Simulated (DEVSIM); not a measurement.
# In0.49Ga0.51P p-n junction from an implanted or diffused profile

Device: In0.49Ga0.51P p-n junction from an implanted or diffused profile, at 300 K.

```
layer (left to right)       material  thickness (μm)  Nd (cm⁻³)  τn (s)  τp (s)
---------------------  -------------  --------------  ---------  ------  ------
1                      In0.49Ga0.51P            17.0     1.1e14  1.9e-9  1.9e-9
```

Added acceptor profile: 1.7e17 cm⁻³ × exp(−(x − 0.14 μm)²/(2·(0.13 μm)²)). Left contact: ohmic. Right contact: ohmic. Voltage is applied to the left contact. Recombination: SRH at mid-gap. Mobility is μmin + (μ − μmin)/(1 + (N/Nref)^α).

This is a model device: material constants are rounded textbook-type values typed into the input, and sizes, dopings and lifetimes were drawn at random. Values at 300 K.

| parameter | In0.49Ga0.51P |
|---|---|
| gap (eV) | 1.89 |
| affinity (eV) | 4 |
| permittivity | 11.8 |
| Nc (cm⁻³) | 9e17 |
| Nv (cm⁻³) | 1.3e19 |
| μn (cm²/Vs) | 1500 |
| μp (cm²/Vs) | 80 |
| μn,min | 400 |
| μp,min | 15 |
| Nref,n | 2e16 |
| Nref,p | 1.5e17 |
| αn | 0.7 |
| αp | 0.8 |

DEVSIM, 1D drift-diffusion, Boltzmann statistics, complete ionisation; no tunnelling, impact ionisation, image-force lowering or self-heating.

```json
{
 "potential_step_across_the_device_at_zero_bias": "1.530 V",
 "Dark forward voltage at 1 A/cm²": "1.445 V"
}
```

Small-signal capacitance in reverse bias (quasi-static):

```json
[
 {"V (V)": "-0.4", "C (nF/cm²)": "2.24"},
 {"V (V)": "-1", "C (nF/cm²)": "1.94"},
 {"V (V)": "-2", "C (nF/cm²)": "1.63"},
 {"V (V)": "-3", "C (nF/cm²)": "1.44"},
 {"V (V)": "-4", "C (nF/cm²)": "1.30"},
 {"V (V)": "-6", "C (nF/cm²)": "1.11"},
 {"V (V)": "-8", "C (nF/cm²)": "0.984"},
 {"V (V)": "-10", "C (nF/cm²)": "0.894"},
 {"V (V)": "-13", "C (nF/cm²)": "0.796"}
]
```

Dark reverse current:

| V (V) | J (A/cm²) |
|---|---|
| -0.40 | -1.6e-12 |
| -1.00 | -3.2e-12 |
| -2.00 | -5.4e-12 |
| -3.00 | -7.1e-12 |
| -4.00 | -8.7e-12 |
| -6.00 | -1.1e-11 |
| -8.00 | -1.4e-11 |
| -10.00 | -1.5e-11 |
| -13.00 | -1.8e-11 |
